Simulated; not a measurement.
This concerns the energy change from cell B to cell A (2 H taken out, in a slab cell with eight atoms a plane). Reaction: cell B → cell A + H2 (gas). Negative: the products are lower in energy.

Cell A: a slab of composition Si64H14 built on Si (diamond, Fd-3m) (100), with 48 atoms on that crystal's sites, 78 atoms, rectangular cell of 15.47 × 7.74 Å (119.7 Å²), symmetry Pm, 12.2 Å thick under 16 Å of vacuum, in-plane vectors held at the crystal's; planes from bottom to top: H8 | Si8 × 8 | H6; foreign atoms: 14 times H bound to 1 Si at 1.50 Å; spin state with PBE: run without spin, k-point mesh 2×3×1.
```xyz
78
Lattice="15.4715 0.0000 0.0000 0.0000 7.7357 0.0000 0.0000 0.0000 27.9166" Properties=species:S:1:pos:R:3 pbc="T T T"
Si     0.0102     0.7512     9.3309
Si     1.9398     0.1129    10.5359
Si     1.9386     1.8874    12.0843
Si    -0.0126     1.8857    13.3773
Si    -0.0174    -0.0521    14.7310
Si     1.9086    -0.0384    16.1379
Si     1.8597     2.0329    17.3226
Si    -0.0487     2.6331    18.5782
Si     0.0087     3.1632     9.3914
Si     1.9388     3.7524    10.6262
Si     1.9388     5.8340    11.8051
Si    -0.0150     5.8524    13.1686
Si    -0.0283     3.9214    14.5199
Si     1.8973     3.9123    15.8758
Si     1.8555     5.6982    17.4199
Si    -0.0504     5.0412    18.6411
Si     3.8679     0.7516     9.3344
Si     5.7959     0.1129    10.5359
Si     5.7972     1.8874    12.0843
Si     3.8679     1.8918    13.4199
Si     3.8679    -0.0535    14.7676
Si     5.8272    -0.0384    16.1379
Si     5.8760     2.0329    17.3226
Si     3.8679     2.7146    18.2712
Si     3.8679     3.1630     9.3935
Si     5.7970     3.7524    10.6262
Si     5.7969     5.8340    11.8051
Si     3.8679     5.8381    13.2165
Si     3.8679     3.9141    14.6015
Si     5.8385     3.9123    15.8758
Si     5.8802     5.6982    17.4199
Si     3.8679     4.9456    18.2921
Si     7.7255     0.7512     9.3309
Si     9.6775     0.1137    10.4950
Si     9.6761     1.8815    12.0494
Si     7.7484     1.8857    13.3773
Si     7.7532    -0.0521    14.7310
Si     9.6757    -0.0374    16.1409
Si     9.6844     2.0489    17.3117
Si     7.7845     2.6331    18.5782
Si     7.7270     3.1632     9.3914
Si     9.6723     3.7531    10.5997
Si     9.6761     5.8404    11.7678
Si     7.7508     5.8524    13.1686
Si     7.7640     3.9214    14.5199
Si     9.6771     3.9137    15.8519
Si     9.6844     5.6825    17.4073
Si     7.7861     5.0412    18.6411
Si    11.6036     0.7602     9.2923
Si    13.5297     0.1137    10.4950
Si    13.5311     1.8815    12.0494
Si    11.6036     1.8830    13.3810
Si    11.6036    -0.0528    14.7365
Si    13.5315    -0.0374    16.1409
Si    13.5228     2.0489    17.3117
Si    11.6036     2.6366    18.5436
Si    11.6036     3.1710     9.3636
Si    13.5349     3.7531    10.5997
Si    13.5311     5.8404    11.7678
Si    11.6036     5.8512    13.1740
Si    11.6036     3.9167    14.5319
Si    13.5301     3.9137    15.8519
Si    13.5228     5.6825    17.4073
Si    11.6036     5.0439    18.6058
H      0.0318     0.2630     7.9095
H     -0.0448     2.0533    19.9639
H      0.0249     3.7261     7.9974
H     -0.0439     5.5484    20.0544
H      3.8679     0.2556     7.9157
H      3.8679     3.7301     8.0013
H      7.7040     0.2630     7.9095
H      7.7806     2.0533    19.9639
H      7.7109     3.7261     7.9974
H      7.7796     5.5484    20.0544
H     11.6036     0.2743     7.8703
H     11.6036     2.0580    19.9310
H     11.6036     3.7456     7.9745
H     11.6036     5.5471    20.0218
```

Cell B: a slab of composition Si64H16 built on Si (diamond, Fd-3m) (100), with 48 atoms on that crystal's sites, 80 atoms, rectangular cell of 15.47 × 7.74 Å (119.7 Å²), symmetry P2/m, 12.1 Å thick under 16 Å of vacuum, in-plane vectors held at the crystal's; planes from bottom to top: H8 | Si8 × 8 | H8; foreign atoms: 16 times H bound to 1 Si at 1.50 Å; spin state with PBE: run without spin, k-point mesh 2×3×1.
```
CELL_PARAMETERS angstrom
     15.47147     0.00000     0.00000
      0.00000     7.73573     0.00000
      0.00000     0.00000    27.91659
ATOMIC_POSITIONS crystal
  Si 0.00000 0.09712 0.33369
  Si 0.12500 0.01414 0.37646
  Si 0.12500 0.24329 0.43198
  Si 0.00000 0.24347 0.47937
  Si 0.00000 0.99349 0.52793
  Si 0.12500 0.99557 0.57793
  Si 0.12500 0.26502 0.62003
  Si 0.00000 0.34096 0.66408
  Si 0.00000 0.40904 0.33592
  Si 0.12500 0.48498 0.37997
  Si 0.12500 0.75443 0.42207
  Si 0.00000 0.75651 0.47207
  Si 0.00000 0.50653 0.52063
  Si 0.12500 0.50671 0.56802
  Si 0.12500 0.73586 0.62354
  Si 0.00000 0.65288 0.66631
  Si 0.25000 0.09712 0.33369
  Si 0.37500 0.01414 0.37646
  Si 0.37500 0.24329 0.43198
  Si 0.25000 0.24347 0.47937
  Si 0.25000 0.99349 0.52793
  Si 0.37500 0.99557 0.57793
  Si 0.37500 0.26502 0.62003
  Si 0.25000 0.34096 0.66408
  Si 0.25000 0.40904 0.33592
  Si 0.37500 0.48498 0.37997
  Si 0.37500 0.75443 0.42207
  Si 0.25000 0.75651 0.47207
  Si 0.25000 0.50653 0.52063
  Si 0.37500 0.50671 0.56802
  Si 0.37500 0.73586 0.62354
  Si 0.25000 0.65288 0.66631
  Si 0.50000 0.09712 0.33369
  Si 0.62500 0.01414 0.37646
  Si 0.62500 0.24329 0.43198
  Si 0.50000 0.24347 0.47937
  Si 0.50000 0.99349 0.52793
  Si 0.62500 0.99557 0.57793
  Si 0.62500 0.26502 0.62003
  Si 0.50000 0.34096 0.66408
  Si 0.50000 0.40904 0.33592
  Si 0.62500 0.48498 0.37997
  Si 0.62500 0.75443 0.42207
  Si 0.50000 0.75651 0.47207
  Si 0.50000 0.50653 0.52063
  Si 0.62500 0.50671 0.56802
  Si 0.62500 0.73586 0.62354
  Si 0.50000 0.65288 0.66631
  Si 0.75000 0.09712 0.33369
  Si 0.87500 0.01414 0.37646
  Si 0.87500 0.24329 0.43198
  Si 0.75000 0.24347 0.47937
  Si 0.75000 0.99349 0.52793
  Si 0.87500 0.99557 0.57793
  Si 0.87500 0.26502 0.62003
  Si 0.75000 0.34096 0.66408
  Si 0.75000 0.40904 0.33592
  Si 0.87500 0.48498 0.37997
  Si 0.87500 0.75443 0.42207
  Si 0.75000 0.75651 0.47207
  Si 0.75000 0.50653 0.52063
  Si 0.87500 0.50671 0.56802
  Si 0.87500 0.73586 0.62354
  Si 0.75000 0.65288 0.66631
  H  0.00000 0.03383 0.28276
  H  0.00000 0.26837 0.71405
  H  0.00000 0.48163 0.28595
  H  0.00000 0.71617 0.71724
  H  0.25000 0.03383 0.28276
  H  0.25000 0.26837 0.71405
  H  0.25000 0.48163 0.28595
  H  0.25000 0.71617 0.71724
  H  0.50000 0.03383 0.28276
  H  0.50000 0.26837 0.71405
  H  0.50000 0.48163 0.28595
  H  0.50000 0.71617 0.71724
  H  0.75000 0.03383 0.28276
  H  0.75000 0.26837 0.71405
  H  0.75000 0.48163 0.28595
  H  0.75000 0.71617 0.71724
```

Reference: an isolated H2 molecule (singlet) in a box of 11 × 11 × 13 Å.

All numbers come from an electronic-structure code, plane waves with PAW, the program's default PAW set, cutoff 420 eV, 500 eV for r2SCAN. The structures are at rest with PBE, within the held lattices; other levels are single points on them. HSE06 runs on coarser k-point meshes, mended by the PBE difference between the two meshes. Neutral cells; Fermi-Dirac smearing of at most 0.05 eV in the solids, energies taken to zero width. The lattices are those relaxed with PBE or held as stated, so at other levels the solids can be strained, which adds to the spread. Larger cells are relaxed from a start prepared with the learned potential CHGNet, on a coarser mesh till forces fall under 0.03 eV/Å, which some starts already meet. A dispersion term (D3(BJ), or D4 for r2SCAN) was computed beside these levels and is taken off wherever the name lacks it. Nuclei at rest; no vibrational terms. The structures are the rest points that the relaxations reached, not proven lowest. In cell A both H are taken from one Si–Si dimer of the top face, and this bare dimer stayed almost flat in the relaxation, though the symmetry allows it to tilt. Bare dimers on Si(100) normally buckle, so this rest point is likely a saddle, and a buckled dimer would give a lower reaction energy. Values are for the flat dimer and for these cell sizes. Cell A has symmetry Pm and got no random move, so less symmetric positions, which may lie lower, weren't tried. Cell B has symmetry P2/m and got no random move, so less symmetric positions, which may lie lower, weren't tried.

Estimate the value that PBE returns for this input.

2.08 eV, for cell B → cell A + H2 (gas), with the bare dimer of cell A almost flat.

List the value at the remaining levels and say how far they part.


```json
[
 {"Level": "r2SCAN", "value (eV)": "2.27", "less PBE": "0.19"},
 {"Level": "HSE06", "value (eV)": "2.36", "less PBE": "0.28"}
]
```

The levels span 0.28 eV, from PBE (2.08) to HSE06 (2.36).
